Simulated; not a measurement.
**WS2, stacking variants**

The reference is WS₂ in the 2H-MoS2 type structure (space group P6_3/mmc, No. 194; a = 3.154 Å, c = 12.137 Å; layered, stacked along the Cartesian z axis).

Each stacking is fully relaxed; shifts [u, v] are in units of the layer's in-plane vectors (at 120° in hexagonal layers), while a₁, a₂ are such vectors taken at 60°.

Level of theory: PBE-D3(BJ) (PAW, spin-orbit coupling left out).

Candidates:
(a) two layers a cell, second turned by 180° and shifted by (a₁+a₂)/3, start P6_3/mmc (S over S, W over hexagon centres)
(b) two layers a cell, second turned by 180° and shifted by 2(a₁+a₂)/3, start P6_3/mmc (W over W, S over hexagon centres)
(c) one layer a cell, next layer shifted by [0, 0], start P-6m2
(d) two layers a cell, second turned by 180° and shifted by [0, 0], start P6_3/mmc (W over S, S over W)

For the base:

```
Item                Value
---------------  --------
Volume per atom  17.43 Å³
```

Q: Order them by volume per atom, highest first.

A: (c) one layer a cell, next layer shifted by [0, 0], start P-6m2 (19.12 Å³), (a) two layers a cell, second turned by 180° and shifted by (a₁+a₂)/3, start P6_3/mmc (19.03 Å³), (b) two layers a cell, second turned by 180° and shifted by 2(a₁+a₂)/3, start P6_3/mmc (17.62 Å³), (d) two layers a cell, second turned by 180° and shifted by [0, 0], start P6_3/mmc (17.43 Å³). Stacking (d) is the 2H reference itself.

Relaxations started from symmetric cells, and stability against distortions was not tested.
